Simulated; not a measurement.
Cell and atoms of amorphous silicon (Si$_{64}$):

```
Si
1.0
   11.12545     0.01912    -0.23349
    0.01912    10.83038    -0.41604
   -0.23349    -0.41604    10.86630
Si
64
Direct
  0.47657   0.42018   0.50201
  0.77672   0.84922   0.83708
  0.89117   0.53050   0.53062
  0.90655   0.22944   0.69813
  0.21394   0.34573   0.31099
  0.46854   0.00414   0.69526
  0.00345   0.52062   0.74714
  0.31708   0.49290   0.20348
  0.85914   0.28663   0.90518
  0.17876   0.64675   0.55579
  0.16393   0.92778   0.45570
  0.39348   0.22238   0.45099
  0.06249   0.27137   0.98381
  0.71790   0.64625   0.57983
  0.53389   0.09091   0.35135
  0.74321   0.08866   0.28500
  0.67589   0.02524   0.77079
  0.58482   0.76732   0.89233
  0.65666   0.79183   0.42951
  0.45498   0.50293   0.71143
  0.82272   0.63367   0.06453
  0.36518   0.08086   0.99116
  0.51275   0.70832   0.67924
  0.68919   0.15841   0.95169
  0.23944   0.12381   0.32046
  0.10306   0.72357   0.75462
  0.67136   0.49184   0.72947
  0.02792   0.33475   0.19506
  0.47964   0.99781   0.14973
  0.18934   0.42030   0.52483
  0.79360   0.95687   0.43691
  0.94665   0.14241   0.25959
  0.83861   0.50330   0.87799
  0.97900   0.55185   0.19807
  0.54676   0.71441   0.24715
  0.25618   0.71748   0.94986
  0.32390   0.51772   0.88080
  0.96593   0.85543   0.49845
  0.45598   0.45130   0.03692
  0.44299   0.58193   0.36391
  0.00738   0.64865   0.40728
  0.16371   0.63565   0.13311
  0.06423   0.14218   0.44483
  0.49177   0.24842   0.93936
  0.40114   0.88539   0.86722
  0.25405   0.26438   0.66349
  0.15717   0.38432   0.83115
  0.01283   0.05228   0.63915
  0.03550   0.96989   0.13301
  0.14617   0.06911   0.98143
  0.60687   0.62002   0.05622
  0.62772   0.30413   0.60798
  0.85419   0.85578   0.04242
  0.68813   0.99553   0.09209
  0.36535   0.74000   0.50384
  0.74615   0.11579   0.59477
  0.37522   0.81030   0.15052
  0.98839   0.34052   0.54192
  0.46294   0.23270   0.71863
  0.89062   0.76076   0.67431
  0.24957   0.04095   0.64358
  0.13228   0.94968   0.78575
  0.18213   0.84173   0.23917
  0.49479   0.92113   0.48895
```

Level of theory: PBE, scalar-relativistic without spin-orbit coupling (plane waves to 420 eV, PAW). Neutral PBE cell, which sets geometry, pressure and energy: sampling: a 2×2×2 Γ-centred mesh; Fermi-Dirac width 0.05 eV; no spin polarisation.

A CHGNet melt-quench gave the starting glass, which DFT then relaxed. The hot cell started wider than the set density and was brought back towards it in steps. It is the lowest in DFT energy of 2 quenches. It is a model cell: composition and starting density were chosen by hand, and all elements were melted together. No dispersion term was used. A short ab initio anneal came between quench and relaxation. Its density started from a set value of 2.28 and ended at 2.28 g/cm³. The quench (nominally 58 K/ps over its main leg) was far faster than any real one, so the model tends to hold more defects than a real film. One small periodic cell is one sample of the glass; other quenches scatter about these values. The volume was held where the preparation left it and the shape relaxed.

Q: Give the pressure, the energy against reference phases and the spacing of the highest filled and lowest empty levels.

A: 
| Property | Result |
|---|---|
| Pressure on a 2×2×2 Γ-centred mesh | -1.71 GPa |
| Largest force and stress component on that mesh (the relaxation ran on one k-point at (1/4, 1/4, 1/4)) | 0.28 eV/Å and 1.8 GPa |
| Energy relative to silicon (lowest mix at this level among the phases computed, not always the ambient ones) | 0.325 eV/atom |
| Gap on a 2×2×2 Γ-centred mesh (PBE) | none: the highest filled and lowest empty bands overlap by about 0.10 eV |

Q: At PBE and the zone centre, how localised are the states just below and above the Fermi level (participation number: the atoms over which a state spreads)?

A: The highest filled state is spread over 43.6 atoms' worth, largest on Si12, with weights by element (charge in smoothed Voronoi cells) Si 1.00. The lowest empty state is spread over 43.4 atoms' worth, largest on Si12, with weights by element (charge in smoothed Voronoi cells) Si 1.00.

The levels at the Fermi energy are partly filled. A closed spacing in one fast-quenched cell at PBE doesn't show the material to be a metal.

Bonds are counted up to Si-Si 2.72 Å.

A PBE run started with 1 μB on atoms that lack a bond or may hold spare charge lost its moments; other starts weren't tried.
